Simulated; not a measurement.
# NaCl, pressure series

The parent structure is NaCl in the rock salt structure (space group Fm-3m, No. 225; a = 5.601 Å).

Cell and atoms are relaxed at each pressure.

The values are results of an electronic-structure code, PBEsol, PAW, cutoff 420 eV, spin-orbit coupling left out, earlier PAW set, not measurements.

Base values:

```
Item                             Value
-----------------------------  -------
Width of the top valence band  0.80 eV
```

Task: The aim is a width of the top valence band between 2.22 eV and 2.32 eV. Which of these changes reaches it?
A) pressure 100 GPa
B) pressure 75 GPa
C) pressure −1 GPa
D) pressure 50 GPa
E) pressure −2 GPa

Result: B, pressure 75 GPa. It gives 2.27 eV; pressure −2 GPa gives 0.67 eV; pressure 50 GPa gives 1.94 eV; pressure −1 GPa gives 0.74 eV; pressure 100 GPa gives 2.55 eV. Changes not listed may reach it too

The levels and masses belong to the bands next to the band gap. Load acts through the strain it causes; cell and atoms are relaxed under it. Stability against distortions was not tested. The rock salt structure is kept at every pressure, though real NaCl goes over to the CsCl structure below 50 GPa, so the values from 50 GPa up are for a hypothetical phase.
